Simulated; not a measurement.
Take CsCaH3 in the cubic perovskite structure (space group Pm-3m, No. 221; a = 4.5405 Å; a cell from a computed database, its experimental status unchecked) as the base. Axes: x, y, z lie along the cube axes.

Perturbation: a pure shear with ε_xz = ε_zx = -0.0075, atoms relaxed at fixed cell.

Levels (PAW): PBEsol (420 eV, spin-orbit coupling left out); r2SCAN (500 eV, scalar-relativistic without spin-orbit coupling); HSE06 (420 eV, no spin-orbit coupling).

One geometry, relaxed with PBEsol, under each level:

| level | band gap | lowest conduction level above the VBM at special points | pressure |
|---|---|---|---|
| PBEsol | 2.85 eV | Y 2.85 eV; R 2.85 eV; Σ₀ 2.85 eV; C₀ 2.85 eV | 0.00 GPa |
| r2SCAN | [?] | [?] | [?] |
| HSE06 | 4.22 eV | Y 4.22 eV; R 4.23 eV; Σ₀ 4.23 eV; Γ 7.26 eV | – |

**Question.** Give the withheld r2SCAN results.

**Answer.** 
- r2SCAN, band gap: 3.56 eV
- r2SCAN, lowest conduction level above the VBM at special points: Y 3.56 eV; R 3.56 eV; Σ₀ 3.57 eV; C₀ 3.57 eV
- r2SCAN, pressure: 1.10 GPa

Single points use the geometry relaxed with PBEsol. Their cutoffs differ, which shifts pressures a little. HSE06 was sampled on its mesh, a few special points and the semilocal edge points, so its gap is an upper bound. The cells carry an imposed strain or load. No phonon test of stability was made. Many cubic perovskites are stable only at high temperature; tilts and polar distortions were not tested. Labels are those of the standard path for the cell's own space group.
